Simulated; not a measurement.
BN under load (space group I-4m2), PBE, rigid bands. Condition of this run: uniaxial stress along [001] of 45 GPa (compression positive) (the target of the relaxation). Band gap 3.14 eV, N_c = 7.09e18 cm⁻³ and N_v = 1.01e19 cm⁻³ at 300 K, conductivity masses along z (a = (0.00, 1.83, 1.69) Å; b = (1.83, 0.00, 1.69) Å; c = (1.83, 1.83, 0.00) Å) of 0.771 mₑ (electrons) and 0.642 mₑ (holes). Take k_BT = 0.02585 eV.

### Question
A film of it is 2 nm thick, with its normal along the direction named. Estimate the confinement energies in an infinite well.

### Answer
ħ²π²/(2m t²) = 0.376 eV·nm²/(m/mₑ × t²) gives 122 meV for electrons and 146 meV for holes, so the gap would widen to about 3.41 eV. Finite barriers and nonparabolic bands lower this, and with several valleys or bands the heaviest mass along the normal sets the lowest level, not this average.

### Question
Find the intrinsic carrier density and the intrinsic Fermi level.

### Answer
n_i = √(N_c N_v) exp(−E_g/2k_BT) = 8.46e18 × exp(−60.73) = 3.6e-8 cm⁻³. The level lies (k_BT/2) ln(N_v/N_c) = 5 meV from mid-gap (positive towards the conduction band). Each 0.1 eV added to the gap lowers n_i by a factor of 6.9.

### Question
What thermal injection velocity √(2k_BT/πm) limits a ballistic channel along the direction named?

### Answer
6.13e6 cm/s for electrons and 6.71e6 cm/s for holes, a ratio of √(m_h/m_e) = 0.913, for dilute carriers.

Rigid bands with the computed gap; masses take one relaxation time for all states. Spin-orbit coupling is left out. Geometry: cell and atoms relaxed with PBEsol.
